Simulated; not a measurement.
TiC (rock salt; ideal stoichiometry), cell Ti32C32, begun in the crystal structure, held near 2 GPa [in the run: it stayed crystalline; mean temperature 293 K (target 300 K)]; MD at a mean temperature of 293 K and a mean pressure of 2.1 GPa, 4.6 ps sampled (in preparation the cell's shape was held), k-points: one point, (1/4, 1/4, 1/4), no spin polarisation or spin-orbit coupling.

Prepared at the same level. The single k-point off the zone centre breaks the cell's symmetry and adds a spurious shear stress. Nuclei are classical, so zero-point motion is missing. On the run's last frame a denser k-mesh moved the forces by 0.089 eV/Å rms, the static pressure by -0.27 GPa and the free energy by -17 meV/atom, which is about how far such values are converged. Warnings of the run: stress scf threshold loose, symmetry auto disabled.

Q: Give the Ti-C-Ti angle; volume per atom; density; C-Ti-C angle; coordination of Ti (bonds up to C-Ti 2.94 Å) at the level PBE.

A: 
- Ti-C-Ti angle: mean 107°, spread 35°, most frequent near a right angle
- volume per atom: 10.2 Å³
- density: 4.89 g/cm³
- C-Ti-C angle: mean 107°, spread 35°, most frequent near a right angle
- coordination of Ti (bonds up to C-Ti 2.94 Å): 6.00 (6-fold 100 %)
